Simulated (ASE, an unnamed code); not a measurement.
A thermal frame of CdF2 (fluorite type), cell Cd32F64, started from the crystal [in the CHGNet run: it stayed crystalline; mean temperature 298 K (target 300 K); density 5.81 g/cm³, volume +10 % from the start crystal's], from MD with the machine-learned potential CHGNet 0.3.0 in ASE at 300 K. These are PBE (plane waves, PAW; the unnamed code) values and carry that method's errors.

| Item | Result |
|---|---|
| plane-wave cutoff | 420 eV |
| k-points | Γ only |
| Fermi-Dirac width | 0.026 eV |
| spin | not polarised; no spin-orbit coupling |

A check of the k-sampling: on the last frame of the same run a denser mesh moved the PBE forces by 0.004 eV/Å rms, the static pressure by -0.04 GPa and the free energy by -3 meV/atom.

```xyz
96
Lattice="11.1208 0.0000 0.0000 0.0000 11.1208 0.0000 0.0000 0.0000 11.1208" Properties=species:S:1:pos:R:3:forces:R:3 pbc="T T T"
Cd   -0.0800    0.2718    0.2135  -0.408  -0.382  -0.406
F     1.0799    4.0229    4.4647   0.028   0.497  -0.193
F     1.6133    1.4230    4.2837  -0.012   0.087  -0.132
Cd    0.0531    2.9395    2.7956  -0.254   0.048   0.826
F     1.4665    1.5815    1.5495   0.042  -0.150  -0.010
F     1.2944    4.4677    1.5133   0.287  -0.019   0.634
Cd    2.6501    0.0129    2.8669   0.360   0.327  -0.235
F     4.1196    3.9312    1.8147  -0.696   0.445  -0.193
F     4.3989    1.2388    1.7095  -0.267  -0.256   0.582
Cd    2.6783    2.9270    0.1583   0.964  -0.061   0.230
F     4.4648    1.8130    4.6597  -0.033   0.147  -0.184
F     4.0748    4.5147    4.6332  -0.667   0.440  -0.573
Cd   -0.1039    0.1711    5.6184   0.309   0.967   0.620
F     1.5523    4.4026   10.0774  -0.557   0.110  -0.290
F     1.2464    1.6611    9.9740  -0.389   0.028  -0.460
Cd   -0.0624    2.8999    8.3863   0.091  -0.083  -0.381
F     1.3133    1.6705    7.0079  -0.207   0.188   0.233
F     1.2983    4.5596    7.1427   0.075  -0.601  -0.051
Cd    2.6692    0.2606    8.5874  -0.343   0.357   0.233
F     4.4016    4.8164    7.3678  -0.256  -0.291   0.001
F     3.9084    1.9744    7.3826   0.311  -0.277   0.098
Cd    2.8245    3.0004    5.6635  -0.691  -0.152   0.292
F     3.8976    1.1970   10.2667  -0.341   0.209  -0.485
F     4.3013    4.0033    9.9684   0.037   0.178   0.526
Cd   -0.0349    5.7967    0.2380  -0.087   0.395  -0.377
F     1.2232    9.9532    4.4747   0.563  -0.994  -0.593
F     1.3557    6.9752    4.3035   0.005   0.022  -0.089
Cd   -0.0416    8.5461    3.0237  -0.234  -0.413   0.077
F     1.5688    7.2851    1.6046  -0.188  -0.496   0.015
F     1.0515    9.8668    1.5163   0.069   0.359   0.238
Cd    2.8531    5.7353    2.8824   0.336   0.082   0.219
F     3.8630    9.4982    1.7312  -0.182   0.149  -0.023
F     4.4768    6.7210    1.4984  -0.504   0.000   0.122
Cd    2.6125    8.4762    0.0772  -0.097  -0.202  -0.063
F     4.1599    7.4071    4.1427  -0.371  -0.276  -0.233
F     4.0058   10.2627    4.4250   0.264  -0.185   0.271
Cd   -0.0557    5.7739    5.7184   0.413  -0.672   0.199
F     1.2158   10.0194    9.8362   0.024   0.043   0.326
F     1.1588    7.1674    9.8535   0.005   0.093   0.441
Cd    0.1099    8.6669    8.2628  -0.166  -0.765   0.895
F     1.8056    7.2662    7.1925  -0.050   0.766  -0.586
F     1.2445   10.1307    7.1737   0.039   0.121  -0.578
Cd    2.5568    5.6754    8.5685   0.950   0.295  -0.059
F     3.9497   10.1512    7.3545   0.538  -0.028  -0.693
F     4.5864    7.5400    6.6821   0.053   0.004   0.111
Cd    2.8961    8.6962    5.6461   0.014  -0.496   0.428
F     4.0868    6.8928    9.6614  -0.079   0.130   0.335
F     3.9041    9.6532    9.9827   0.730   0.234  -0.121
Cd    5.5979    0.1921    0.0926   0.020   0.052   0.438
F     6.6598    4.1586    4.3983   0.413   0.264   0.497
F     7.0910    1.3313    4.2886  -0.255   0.382   0.227
Cd    5.6771    2.8590    2.9864  -0.432  -0.611  -0.637
F     7.0838    1.7272    1.5017   0.239  -0.381   0.004
F     6.8693    4.4059    1.6464   0.202  -0.148  -0.079
Cd    8.2918    0.0519    3.0110   0.184  -0.049  -0.772
F     9.6923    4.4736    1.4360  -0.010  -0.324  -0.128
F     9.8262    1.7321    1.5521   0.002  -0.211  -0.483
Cd    8.4112    3.0364    0.0851  -0.336  -0.434   0.134
F     9.8033    1.4770    4.1933   0.151   0.250   0.161
F     9.2670    4.1495    4.2011   0.722   0.586  -0.464
Cd    5.5777    0.2519    5.6982  -0.006  -0.901   0.179
F     7.2027    4.5259    9.9222  -0.314  -0.312   0.498
F     6.5994    1.7961    9.9208   0.573  -0.423   0.197
Cd    5.6042    2.9646    8.4368  -0.432   0.700  -0.132
F     7.0656    1.3090    7.0382  -0.584  -0.001   0.057
F     7.0877    4.1166    7.3124  -0.066  -0.153  -0.612
Cd    8.3187    0.0024    8.3940   0.336   0.388   0.030
F     9.6871    4.2398    6.9767   0.267  -0.085  -0.355
F     9.6624    1.5151    7.0686   0.209  -0.383  -0.052
Cd    8.2712    2.8876    5.6507   0.155  -0.128   0.537
F     9.5021    1.3645    9.8807   0.065   0.142   0.127
F     9.7807    4.1570    9.6710   0.508  -0.187   0.560
Cd    5.6907    5.5379    0.0903  -0.446   0.398  -0.590
F     6.9759    9.6916    4.2733  -0.264   0.299  -0.416
F     7.0099    7.0283    4.0901  -0.242  -0.268  -0.077
Cd    5.5861    8.4088    2.7808   0.198  -0.091  -0.077
F     7.0957    7.1005    1.0878  -0.244  -0.189   0.734
F     6.7084    9.8490    1.4404  -0.154   0.248  -0.161
Cd    8.2866    5.6674    2.8633  -0.031   0.244  -0.046
F     9.3624   10.0132    1.3677   0.342   0.141   0.220
F     9.7106    7.1158    1.8266   0.680   0.363   0.305
Cd    8.2271    8.5210   -0.0884   0.018   0.332   0.112
F     9.7363    7.2110    4.7049   0.212  -0.067  -0.344
F     9.7324    9.9954    4.3724  -0.265  -0.733  -0.505
Cd    5.6678    5.7097    5.7336  -0.119   0.432   0.388
F     6.8629   10.0094    9.6192  -0.358   0.266   0.513
F     6.8956    7.2625    9.5281  -0.208   0.097  -0.041
Cd    5.3798    8.5893    8.4996  -0.223  -0.581  -0.005
F     7.3887    6.7981    6.8764  -0.148  -0.534   0.033
F     6.6759    9.5480    6.8602  -0.263   0.829   0.391
Cd    8.5228    5.6780    8.5167  -0.459   0.151  -0.341
F     9.4892    9.6626    7.0952   0.352   0.191  -0.170
F    10.3264    6.7053    7.6219  -0.080   0.621  -0.187
Cd    8.2117    8.4225    5.7581  -0.051   0.258  -0.853
F     9.4548    6.8970   10.1970   0.588  -0.285   0.194
F     9.6319    9.7520    9.7260   0.126  -0.080   0.048
```

| Property | Value |
|---|---|
| free energy on this k-sampling (the code's own zero, frozen cores included) | -315904.9 eV |
| static pressure (no kinetic part) | -0.30 GPa |
| rms force component | 0.368 eV/Å |
| largest force | 1.29 eV/Å on atom 26 |
| Kohn-Sham gap at the supercell's Γ point | 2.53 eV |

Static stress tensor (GPa, compression positive):
```
-0.27   0.19  -0.22
 0.19  -0.29  -0.23
-0.22  -0.23  -0.34
```
